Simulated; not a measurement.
# Worked example: self-consistent single point of MgO (Fm-3m, 2 atoms in the cell) in the unnamed code

Method: HSE06, PAW files made with PBE (plane waves; the unnamed code).

The input file:

Unnamed-code input:
```yaml
# MgO
crystal:
  lattice:
    - [0.000000, 2.110840, 2.110840]
    - [2.110840, 0.000000, 2.110840]
    - [2.110840, 2.110840, 0.000000]
  atoms:
    - { symbol: Mg, position_ang: [0.000000, 0.000000, 0.000000] }
    - { symbol: O, position_ang: [2.110840, 2.110840, 2.110840] }
basis:
  ecutwfc: 30.9 Ry
kpoints:
  mp_grid:
    grid: [9, 9, 9]
hamiltonian:
  xc: hse06
  pseudopotentials:
    paw: { folder: ./paw }
    kind: paw
scf:
  occupations:
    method: fixed
output:
  forces: true
  eigenvalues: true
  stress: true
```

Output (repeated stretches shortened):

```
WARN output.stress: scf.convergence.dr2_threshold = 1e-7 eV (the SCF's general default) is looser than the 2e-10 eV advised for a printed stress (1e-10 eV for …
WARN output.stress: scf.exx.energy_threshold = 1e-6 eV is looser than the 2e-8 eV advised for a stress under a hybrid functional (1e-8 eV for each atom of the …
WARN dft: RAYON_NUM_THREADS=1 ignored (pool sized by the plan → 1); use --threads N
Pseudopotentials: kind: paw
Pseudopotential: Mg, paw, valence charge 10
Pseudopotential: O, paw, valence charge 6
davidson cushion auto → on  (no smearing: the cushion is to keep the highest requested band from converging to the state above it …
Crystal: 2 atoms, lattice volume = 18.810 Å³
Basis set: ecut = 420.4159175005146 eV, 339 PW (Γ), exchange–correlation on 40×40×40 points (8 copies of the dense FFT grid, shifted against one another)
Bands: 12, of which v1, the nominal top of the filled ones, is band 8 counted from 1 (7 counted from 0)
Symmetry: 48 space group operations
Space group: Fm-3m (ITA 225), of the structure as read, at distance tolerance 2.7e-5 Å
k-points: 35 of 729
PAW frozen core: Mg, regenerated for the run's functional, and the local potential with it
PAW frozen core: O, regenerated for the run's functional, and the local potential with it
Initial density: superposition of atomic densities (chi_scale 0.1, normalization cell, long waves kept (reshape's long-wave potential 0.00 eV rms))
Initial wavefunctions: pseudopotential atomic-orbital guess
Eigensolver: davidson
Functional: x = pbe(κ = 0.804, μ = 0.2195149727645171), c = pbe(β = 0.06672455060314922), warm-up for x = pbe(κ = 0.804, μ = 0.2195149727645171) + 0.25 (exact − pbe) at short range (hse, ω = 0.20786987370883472 Å⁻¹), c = pbe(β = [...]
   [... inner SCF lines left out ...]
SCF 1 stopped early in 3 iterations: F = -2494.139014 eV  dr2 = 2.07e-3
Functional: x = pbe(κ = 0.804, μ = 0.2195149727645171) + 0.25 (exact − pbe) at short range (hse, ω = 0.20786987370883472 Å⁻¹), c = pbe(β = 0.06672455060314922); HSE06 as pw.x's `hse` composes it (authors' and Libxc's form: `xc: wpbeh`)
Exchange kernel: α = 0.2500, screened, ω = 0.2079 Å⁻¹, Wigner–Seitz truncation, v(0) = 1046.8844 eV·Å³, q-mesh 9×9×9, nearest image of the exchange supercell L = 26.87 Å, pair-density grid 12×12×12, without the augmentation charges, whose exchange [...]
SCF 2 stopped early in 6 iterations: F = -2494.345950 eV  dr2 = 3.41e-6
hybrid outer 1: dexx = +3.753e-3 eV, tail = 3.98e-5 eV
Exchange kernel: α = 0.2500, screened, ω = 0.2079 Å⁻¹, Wigner–Seitz truncation, v(0) = 1046.8844 eV·Å³, q-mesh 9×9×9, nearest image of the exchange supercell L = 26.87 Å, pair-density grid 12×12×12, without the augmentation charges, whose exchange [...]
SCF 3 converged in 4 iterations: F = -2494.345902 eV  dr2 = 3.01e-10
hybrid outer 2: dexx = +1.923e-7 eV, tail = 1.14e-8 eV, Δε = 4.02e-3 eV (about 1.41e-4 eV left of the loop's levels)
the search or the solves at the SCF's close seem to have found levels that the self-consistency loop had missed (the run counts 1) …
hybrid SCF converged: 2 outer / 10 inner (+3 warm-up), last move |dexx| = 1.92e-7 eV, tail = 1.14e-8 eV
Stability not checked (fock_operator)
Free energy (F): -2494.345902 eV
Frozen-core exchange: fock
Harris-Foulkes:  -2494.345902 eV  (|F-HF|=3.18e-11)
Internal energy: -2494.345902 eV  (E = F + TS)
E sigma→0 (E₀):  -2494.345902 eV
Fermi energy:    6.721013 eV
--- Per-component energies (eV) ---
  E_band       = -342.474003
  E_kinetic    = 244.386365
  E_local      = -1697.479024  (includes V_loc(G=0)·N_el)
  E_nonlocal   = 244.835456
  E_hartree    = 564.384122
  E_xc         = -81.181505
  E_vxc        = -103.034101  (∫ρ·V_xc dr)
  E_exx        = -71.470669  (= α·E_x^exact, valence–valence)
  E_paw        = -411.330601  (= ΣΔE_a)
  E_vpaw       = -17.010311  (= ΣTr[D̂ρ^β])
  E_aug_tail   = 0.000699  (compensation charges beyond the density's cutoff)
  E_ewald      = -1286.429205
  E_core_change = -0.061541  (= ΣΔE_core)
  E_smearing   = -0.000000  (= −TS)
  E_closure    = -0.000000  (closes the sum)
  Σ components = -2494.345902   (vs F -2494.345902, Δ=0.00e0)
--- Forces (eV/Å), atoms counted from 1 ---
  atom   1  Mg    -0.00000000     0.00000000    -0.00000000
  atom   2  O      0.00000000    -0.00000000    -0.00000000
  max |Σ_I F_I| component: 1.40e-29 eV/Å
--- Stress (GPa, compression-positive) ---
       -2.282540      -0.000000      -0.000000
       -0.000000      -2.282540       0.000000
       -0.000000       0.000000      -2.282540
  P = ⅓ Tr σ = -2.2825 GPa (-22.825 kbar)
  The stress holds the Pulay correction. Without it, at fixed plane waves, as pw.x and ABINIT print it: P = -2.5221 GPa
--- Band table (eV; the first three rows and the last of 35) ---
  k-point 0: bands = ["-69.9172", "-34.7894", "-34.7894", "-34.7894", "-12.0526", "6.7210", "6.7210", "6.7210", "13.1338", "24.4493", "24.4493", "24.4493"]
  k-point 1: bands = ["-69.9162", "-34.7994", "-34.7903", "-34.7903", "-11.9132", "5.9322", "6.6327", "6.6327", "13.8930", "22.9753", "24.7537", "24.7537"]
  k-point 2: bands = ["-69.9137", "-34.8246", "-34.7925", "-34.7925", "-11.5398", "4.3490", "6.4174", "6.4174", "15.2848", "21.4433", "25.2980", "25.2980"]
  k-point 34: bands = ["-69.9061", "-34.8447", "-34.8342", "-34.8160", "-10.4188", "3.2719", "3.9012", "5.0109", "19.9817", "20.3212", "21.0133", "24.7500"]
```

The run converged, with 13 iterations in all over 3 SCF loops.

The starting cell comes from a database of computed structures (which also holds hypothetical and non-ambient phases and stackings), without a prior relaxation at this level. Its lattice was rescaled by a random factor within 2.5 % of one. The unnamed code's pressure includes its estimate of the finite-basis (Pulay) stress.

Cost on one core of a shared machine: roughly 60 s.
